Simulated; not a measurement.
```xyz
16
Lattice="4.6068 0.0000 0.0000 -2.3034 3.9896 0.0000 0.0000 0.0000 30.0160" Properties=species:S:1:pos:R:3 pbc="T T T"
Mg     0.0000     0.0000    -0.0033
Te     0.0000     0.0000     2.8188
Mg     0.0000     5.3195     3.7436
Te     0.0000     5.3195     6.5662
Mg     0.0000     2.6597     7.5026
Te     0.0000     2.6597    10.3241
Mg     0.0000     5.3195    11.2530
Te     0.0000     5.3195    14.0751
Mg     0.0000     2.6597    15.0047
Te     0.0000     2.6597    17.8268
Mg     0.0000     5.3195    18.7516
Te     0.0000     5.3195    21.5742
Mg     0.0000     0.0000    22.5106
Te     0.0000     0.0000    25.3321
Mg     0.0000     5.3195    26.2610
Te     0.0000     5.3195    29.0831
```

All values below come from PBE (plane waves to 420 eV, PAW). Scalar-relativistic, without spin–orbit coupling; with elements this heavy it can move edges by tenths of an eV. Its k-point mesh 9×9×2, Fermi–Dirac width 0.01 eV.

### Question
Which polytype is this, and how does it compare with the cubic form?

### Answer
MgTe 8H (hchhhchh), stacking ACBCBCAC, hexagonality 75 %, space group P6_3mc (a stacking that need not occur in nature); -0.8 meV/atom against 3C, layer spacing over a = 0.8145 (ideal 0.8165).
